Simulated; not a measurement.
Start from KNbO3 (space group P4mm, No. 99).

```
KNbO3
1.0
    3.97498     0.00000     0.00000
    0.00000     3.97498     0.00000
    0.00000     0.00000     4.11021
Nb K O
1 1 3
Direct
  0.50000   0.50000   0.45275
  0.00000   0.00000   0.93551
  0.50000   0.50000   0.90125
  0.50000   0.00000   0.40825
  0.00000   0.50000   0.40825
```

Calculations: r2SCAN (plane waves to 500 eV, PAW, no SOC), earlier PAW set.

For the base:

The smallest direct gap is 2.91 eV and the shortest interatomic distance is 1.843 Å.

Modification: cell and atoms relaxed at a pressure of 60 GPa.

Task: How does this affect the smallest direct gap?

Result: The smallest direct gap rises by 0.11 eV, from 2.91 eV to 3.02 eV.

Task: Estimate the effect on the shortest interatomic distance.

Result: The shortest interatomic distance shrinks by 0.0405 Å (1.843 Å → 1.803 Å).

Load acts through the strain it causes; cell and atoms are relaxed under it. Whether these cells are dynamically stable was not tested. No other phases were tried under pressure. This is not the structure that KNbO3 has at room temperature and ambient pressure.

The program is a quantum-chemistry and plane-wave code.
